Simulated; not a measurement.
**BaTiO3: C on a O site, symmetric start**

Consider a 10-atom supercell of BaTiO₃ (space group P4mm, No. 99; a = 3.973 Å, c = 4.112 Å) at its relaxed geometry.

Perturbation: a neutral C on the O site of the Ti–O chains along c, symmetric start, atoms relaxed at fixed cell.

Calculations: r2SCAN (PAW; 500 eV plane waves; without spin-orbit coupling), earlier PAW set. k-mesh 6×6×6 (Γ-centred); smearing 0.01 eV (Fermi–Dirac).

```yaml
largest_displacement_of_a_host_atom_from_its_site_in_the_perfect_cell: 0.24 Å (relative to the median shift of the host atoms)
mean_distance_from_the_defect_site_to_its_nearest_host_atoms: 2.13 Å, to two Ti at equal distance (base 1.82 Å, to the nearer Ti alone)
```

Cost of the whole job for the changed cell (relaxation, final SCF and bands): roughly 7 core-minutes.

Other magnetic orders, which the real material may have, were not ruled out. In so small a cell the defect repeats every few ångströms: this is an ordered compound, not a dilute defect. The defect started on the symmetric site and kept its symmetry, so it may sit on a saddle. No Hubbard U is applied, and correlation can decide whether such a compound is a metal. Spin-polarised in the final run: C on a O site; the other runs are not. The defect cell is spin-polarised and ends with 2.0 μB.
